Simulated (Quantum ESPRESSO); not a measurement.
**Worked example: self-consistent single point of HfIr3 (Pm-3m, 4 atoms in the cell) in Quantum ESPRESSO**

Computed with PBEsol, PseudoDojo standard norm-conserving (PBESOL) pseudopotentials (plane waves; Quantum ESPRESSO).

This input was run:

```fortran
&CONTROL
 calculation = 'scf',
 prefix = 'scf',
 outdir = './tmp',
 pseudo_dir = './',
 tprnfor = .true.,
 tstress = .true.,
/
&SYSTEM
 ibrav = 0,
 nat = 4,
 ntyp = 2,
 ecutwfc = 70,
 occupations = 'smearing',
 smearing = 'gauss',
 degauss = 0.0147,
/
&ELECTRONS
 conv_thr = 1.0d-9,
/
ATOMIC_SPECIES
Hf   178.4900  Hf.upf
Ir   192.2170  Ir.upf
CELL_PARAMETERS {angstrom}
   3.8709020000     0.0000000000     0.0000000000
   0.0000000000     3.8709020000     0.0000000000
   0.0000000000     0.0000000000     3.8709020000
ATOMIC_POSITIONS {crystal}
Hf    0.0000000000    0.0000000000    0.0000000000
Ir    0.0000000000    0.5000000000    0.5000000000
Ir    0.5000000000    0.0000000000    0.5000000000
Ir    0.5000000000    0.5000000000    0.0000000000
K_POINTS {automatic}
7 7 7  0 0 0
```

Output, abridged:

```
     Message from routine setup:
     using ibrav=0 with symmetry is DISCOURAGED, use correct ibrav instead
     G-vector sticks info
     --------------------
     sticks:   dense  smooth     PW     G-vecs:    dense   smooth      PW
     Sum        1201    1201    349                31103    31103    4801

     bravais-lattice index     =            0
     lattice parameter (alat)  =       7.3149  a.u.
     unit-cell volume          =     391.4111 (a.u.)^3
     number of atoms/cell      =            4
     number of atomic types    =            2
     number of electrons       =        63.00
     number of Kohn-Sham states=           38
     kinetic-energy cutoff     =      70.0000  Ry
     charge density cutoff     =     280.0000  Ry
     scf convergence threshold =      1.0E-09
     mixing beta               =       0.7000
     number of iterations used =            8  plain     mixing
     Exchange-correlation= PBESOL
                           (   1   4  10   8   0   0   0)

     crystal axes: (cart. coord. in units of alat)
               a(1) = (   1.000000   0.000000   0.000000 )
               a(2) = (   0.000000   1.000000   0.000000 )
               a(3) = (   0.000000   0.000000   1.000000 )

     reciprocal axes: (cart. coord. in units 2 pi/alat)
               b(1) = (  1.000000  0.000000  0.000000 )
               b(2) = (  0.000000  1.000000  0.000000 )
               b(3) = (  0.000000  0.000000  1.000000 )

     ./Hf.upf
     Pseudo is Norm-conserving + core correction, Zval = 12.0
     Using radial grid of 1656 points,  8 beta functions with:

     ./Ir.upf
     Pseudo is Norm-conserving + core correction, Zval = 17.0
     Using radial grid of 1304 points,  8 beta functions with:

     atomic species   valence    mass     pseudopotential
     Hf               12.00   178.49000     Hf( 1.00)
     Ir               17.00   192.21700     Ir( 1.00)

     48 Sym. Ops., with inversion, found

   Cartesian axes

     site n.     atom                  positions (alat units)
         1        Hf     tau(   1) = (   0.0000000   0.0000000   0.0000000  )
         2        Ir     tau(   2) = (   0.0000000   0.5000000   0.5000000  )
         3        Ir     tau(   3) = (   0.5000000   0.0000000   0.5000000  )
         4        Ir     tau(   4) = (   0.5000000   0.5000000   0.0000000  )

     number of k points=    20  Gaussian smearing, width (Ry)=  0.0147
                       cart. coord. in units 2pi/alat
        k(    1) = (   0.0000000   0.0000000   0.0000000), wk =   0.0058309
        k(    2) = (   0.0000000   0.0000000   0.1428571), wk =   0.0349854
        k(    3) = (   0.0000000   0.0000000   0.2857143), wk =   0.0349854
   [... 17 lines left out ...]

     Dense  grid:    31103 G-vectors     FFT dimensions: (  40,  40,  40)

     Initial potential from superposition of free atoms

     starting charge      62.9979, renormalised to      63.0000

     Self-consistent Calculation

     iteration #  1     ecut=    70.00 Ry     beta= 0.70
     Davidson diagonalization with overlap
     ethr =  1.00E-02,  avg # of iterations =  3.0

     Threshold (ethr) on eigenvalues was too large:
     Diagonalizing with lowered threshold

     Davidson diagonalization with overlap
     ethr =  1.11E-04,  avg # of iterations =  4.3

     total energy              =    -802.16387988 Ry
     estimated scf accuracy    <       0.09057700 Ry

     iteration #  2     ecut=    70.00 Ry     beta= 0.70
     Davidson diagonalization with overlap
     ethr =  1.44E-04,  avg # of iterations =  2.0

     total energy              =    -802.16457802 Ry
     estimated scf accuracy    <       0.06857526 Ry

     iteration #  3     ecut=    70.00 Ry     beta= 0.70
     Davidson diagonalization with overlap
     ethr =  1.09E-04,  avg # of iterations =  2.4

     total energy              =    -802.18319178 Ry
     estimated scf accuracy    <       0.02452277 Ry

   [... 5 blocks of this kind left out ...]

     iteration #  9     ecut=    70.00 Ry     beta= 0.70
     Davidson diagonalization with overlap
     ethr =  1.75E-10,  avg # of iterations =  2.0

     total energy              =    -802.18720046 Ry
     estimated scf accuracy    <          4.1E-09 Ry

     iteration # 10     ecut=    70.00 Ry     beta= 0.70
     Davidson diagonalization with overlap
     ethr =  6.56E-12,  avg # of iterations =  4.0

     End of self-consistent calculation

          k = 0.0000 0.0000 0.0000 (  3887 PWs)   bands (ev):

   -68.2221 -68.1631 -68.1631 -36.9190 -25.2497 -25.2497 -25.2497 -24.9245
   -24.9245 -24.9245 -24.7580 -24.7580 -24.7580  -5.7020  -5.7020  -5.7020
    14.0441  17.1528  17.1931  17.1931  17.8104  17.8104  17.8104  21.5291
    21.5291  21.5291  23.9813  23.9813  25.4029  26.0189  26.0189  26.0189
    26.9866  26.9866  26.9866  29.0481  29.0481  31.1147

          k = 0.0000 0.0000 0.1429 (  3847 PWs)   bands (ev):

   -68.2195 -68.1657 -68.1631 -36.9193 -25.2359 -25.2359 -25.2261 -24.9289
   -24.9289 -24.9260 -24.7832 -24.7678 -24.7678  -5.7257  -5.7069  -5.7069
    14.3641  17.3153  17.4074  17.4500  17.9348  18.0282  18.0282  21.3060
    21.6723  21.6723  23.6923  24.0170  24.6319  24.6319  25.0718  25.6367
    26.0200  27.6345  27.6345  28.8134  29.0341  31.0521

   [... 18 blocks of this kind left out ...]

     the Fermi energy is    23.9613 ev

!    total energy              =    -802.18720047 Ry
     estimated scf accuracy    <          3.7E-11 Ry
     smearing contrib. (-TS)   =      -0.00408822 Ry
     internal energy E=F+TS    =    -802.18311224 Ry

     The total energy is F=E-TS. E is the sum of the following terms:
     one-electron contribution =    -121.82531846 Ry
     hartree contribution      =     104.82326035 Ry
     xc contribution           =    -157.47890860 Ry
     ewald contribution        =    -627.70214554 Ry

     convergence has been achieved in  10 iterations

     Forces acting on atoms (cartesian axes, Ry/au):

     atom    1 type  1   force =     0.00000000    0.00000000    0.00000000
   [... zero for the other atoms too ...]

     Total force =     0.000000     Total SCF correction =     0.000000

          total   stress  (Ry/bohr**3)                   (kbar)     P=      131.19
   0.00089181   0.00000000   0.00000000          131.19        0.00        0.00
   0.00000000   0.00089181   0.00000000            0.00      131.19        0.00
   0.00000000   0.00000000   0.00089181            0.00        0.00      131.19

   JOB DONE.
```

The run converged in 10 iterations.

The starting cell comes from a database of computed structures (which also holds hypothetical and non-ambient phases and stackings), without a prior relaxation at this level. Its lattice was rescaled by a random factor within 2.5 % of one. Spin polarisation is off. With a pressure of about 13 GPa the cell is away from its equilibrium volume at this level.

Cost on one core of a shared machine: roughly 70 s.
